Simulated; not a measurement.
# CdCu2GeSe4: response to strain

Consider CdCu₂GeSe₄ (space group I-42m, No. 121).

```xyz
8
Lattice="-2.8651 2.8651 5.5121 2.8651 -2.8651 5.5121 2.8651 2.8651 -5.5121" Properties=species:S:1:pos:R:3 pbc="T T T"
Ge     0.0000     0.0000     5.5121
Cu     2.8651     0.0000     2.7560
Cu     0.0000     2.8651     2.7560
Se     1.5310     1.5310     1.5104
Se    -1.3341     1.3341     4.0016
Se     1.3341     1.3341     7.0225
Se     1.3341    -1.3341     4.0016
Cd     0.0000     0.0000     0.0000
```

Cartesian axes are those of the cell as printed.

Strains are applied to the cell and any free atomic positions relax.

Computed with PBEsol (PAW; 420 eV plane waves; without spin-orbit coupling).

Notes on the quantities. energy relative to the base: free energy F; pressure: mean of the normal stresses, compression positive.

| variant | energy relative to the base | volume per atom | pressure |
|---|---|---|---|
| base | 0 meV/atom | 22.62 Å³ | 0.0 GPa |
| uniaxial strain ε_xx = −2.25 % | +3.2 meV/atom | 22.11 Å³ | 1.6 GPa |
| uniaxial strain ε_xx = −1.50 % | +1.4 meV/atom | 22.28 Å³ | 1.0 GPa |
| uniaxial strain ε_xx = −0.75 % | +0.4 meV/atom | 22.45 Å³ | 0.5 GPa |

Stability against distortions was not tested. The final runs are not spin-polarised.
